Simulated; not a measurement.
Worked example: dielectric-response calculation of TlIO3 (R3m, 5 atoms in the cell).

Computed with LDA (PW92), default PAW files made with PBE (plane waves).

```xyz
5
Lattice="3.1602 1.8246 2.6634 -3.1602 1.8246 2.6634 0.0000 -3.6491 2.6634" Properties=species:S:1:pos:R:3 pbc="T T T"
Tl     0.0000     0.0000     0.0699
I      0.0000     0.0000     4.0100
O      1.3949     0.8053     4.8662
O     -1.3949     0.8053     4.8662
O      0.0000    -1.6107     4.8662
```

Reference input (self-consistent single point, DFT, LDA (PW92), plane waves, default PAW files made with PBE): basis.ecutwfc = 420 eV; kpoints.mp_grid.grid = 6 6 6; hamiltonian.xc = lda; hamiltonian.pseudopotentials = {kind: paw} (the program's default PAW files); scf.occupations.method = fermi_dirac; scf.occupations.width = 0.02 eV. This run's input differs from it in these lines:

Input:
```diff
@@ -15,3 +15,3 @@
 kpoints:
-  mp_grid: { grid: [6, 6, 6] }
+  mp_grid: { grid: [4, 4, 4] }
 hamiltonian:
@@ -20,7 +20,4 @@
 scf:
-  occupations: { method: fermi_dirac, width: 0.02 eV }
-output:
-  forces: true
-  eigenvalues: true
-  stress: true
+  occupations: { method: fixed }
+dielectric: {}
```

The program printed (abridged):

```
SCF iter   1: F=—  HF=-20163.117274 eV  |F-HF|=—  |Δ(HF+E_count)|=         —  Δρ=1.65e-2  dr2=2.43e-1  ethr=1.77e-3  ⟨swp⟩=5.1  Hψ=3358  notcnv=0  defer=65
all-band conjugate gradients solve this SCF's bands
preconditioner: auto → Resta (q_TF=auto, 2.447 Å⁻¹)
SCF iter   2: F=—  HF=-20163.059464 eV  |F-HF|=—  |Δ(HF+E_count)|=   5.78e-2  Δρ=5.21e-3  dr2=1.23e-2  ethr=5.06e-4  ⟨swp⟩=3.0  Hψ=1220  notcnv=0  defer=70
   [... lines left out ...]
SCF iter   6: F=—  HF=-20163.055405 eV  |F-HF|=—  |Δ(HF+E_count)|=   5.58e-6  Δρ=1.79e-5  dr2=2.82e-7  ethr=2.07e-8  ⟨swp⟩=2.1  Hψ=932  notcnv=0  defer=71
SCF iter   7: F=—  HF=-20163.055406 eV  |F-HF|=—  |Δ(HF+E_count)|=   1.66e-6  Δρ=5.51e-6  dr2=2.67e-8  ethr=5.87e-10  ⟨swp⟩=2.0  Hψ=1150  notcnv=0  defer=71
SCF iter   8: F=—  HF=-20163.055406 eV  |F-HF|=—  |Δ(HF+E_count)|=   2.34e-9  Δρ=1.02e-6  dr2=1.05e-9  ethr=5.57e-11  ⟨swp⟩=2.0  Hψ=1247  notcnv=0  defer=71
SCF iter   9: F=-20163.055406 eV  HF=-20163.055406 eV  |F-HF|=3.64e-12  |Δ(HF+E_count)|=  2.22e-10  Δρ=2.45e-7  dr2=5.47e-11  ethr=1.00e-12  ⟨swp⟩=10.2  Hψ=3016  notcnv=0
SCF 1 converged in 9 iterations: F = -20163.055406 eV  dr2 = 5.47e-11
DFPT response loops at Γ: preconditioner auto → none (the input reference at scf.mixing.eps_inf says where Resta's filter doesn't serve); β = 0.50 …
── the response to a field inside a basis, on 6×6×6 k-points: an SCF that follows is theirs, and a resumed run solves both again ──
Crystal: 5 atoms, lattice volume = 92.144 Å³
Bands: 25, of which v1, the nominal top of the filled ones, is band 24 counted from 1 (23 counted from 0)
k-points: 28 of 216 (time reversal used)
Initial density: handed on by an earlier stage of this run
Initial wavefunctions: pseudopotential atomic-orbital guess (no wavefunctions were taken with the density)
Eigensolver: Dense (28 Hₖ)
   [... lines left out ...]
Free energy (F): -20163.055406 eV
Fermi energy:    5.641599 eV
   [... lines left out ...]
         0.24963   -0.14412   -1.53068
    site 4:
        -1.31666    0.00000   -0.00000
         0.00000   -3.05660    1.00471
         0.00000    0.28825   -1.53068
  Z* charge neutrality: 9.586e-3 e pre-enforcement
  solved inside a basis spanned on kpoints, on 6×6×6 k-points, its susceptibility summed on 8×8×8: ε∞ is read to err by 2.0e-2, Z* by 4.0e-2 e (field_mesh …
```

The ground-state SCF converged in 9 iterations; with the second SCF, on the response's 6×6×6 k-points, the run took 13 in all. 

Summary of the result:
| Item | Result |
|---|---|
| Free energy E − TS (on the zero of these files) | -20163.0554 eV |
| Top of the valence band (on the code's own zero) | 5.64 eV |
| Gap on the k-point mesh | 2.70 eV |
| ε∞, ions clamped, solved on 6×6×6 k-points with the susceptibility summed on 8×8×8 (xx, yy, zz) | 4.96, 4.96, 4.21 |
| Born charges from the same response run (mean of the diagonal, e) | Tl 1.88, I 4.02, O -1.97, O -1.97, O -1.97 |

The starting cell comes from a database of computed structures (which also holds hypothetical and non-ambient phases and stackings), without a prior relaxation at this level. Its lattice was rescaled by up to half a per cent. Spin-orbit coupling is off.

Cost on one core of a shared machine: roughly 70 s.
